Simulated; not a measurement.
Si3N4, response to strain

The reference is Si₃N₄ (space group P6_3/m, No. 176; a = 7.6635 Å, c = 2.9265 Å). Axes: x lies along a and z along c of the hexagonal cell.

Strains are applied to the cell and any free atomic positions relax; under biaxial strain the out-of-plane vector relaxes too; under stress the whole cell relaxes.

Levels (PAW): PBE (420 eV, no spin-orbit coupling); PBEsol (420 eV, spin-orbit coupling left out).

The base cell above is that of PBE; each level relaxes its own structures.

```json
[
 {"case": "biaxial strain +0.77 %, plane normal [001], relaxed out of plane", "band gap, PBE": "4.38 eV", "band gap, PBEsol": "4.32 eV"},
 {"case": "biaxial strain +1.59 %, plane normal [001], relaxed out of plane", "band gap, PBE": "4.29 eV", "band gap, PBEsol": "[?]"},
 {"case": "uniaxial strain ε_yy = +2.43 %", "band gap, PBE": "4.35 eV", "band gap, PBEsol": "4.28 eV"},
 {"case": "uniaxial stress, 8 GPa tension along z", "band gap, PBE": "3.88 eV", "band gap, PBEsol": "[?]"}
]
```

**Question.** What belongs in the blanks?

**Answer.** 
- biaxial strain +1.59 %, plane normal [001], relaxed out of plane, band gap, PBEsol: 4.24 eV
- uniaxial stress, 8 GPa tension along z, band gap, PBEsol: 3.82 eV

PBE lies above PBEsol in every row, by 0.05 eV to 0.07 eV. They put the cases in the same order.

Beyond what the load breaks, stability against distortions was not tested.
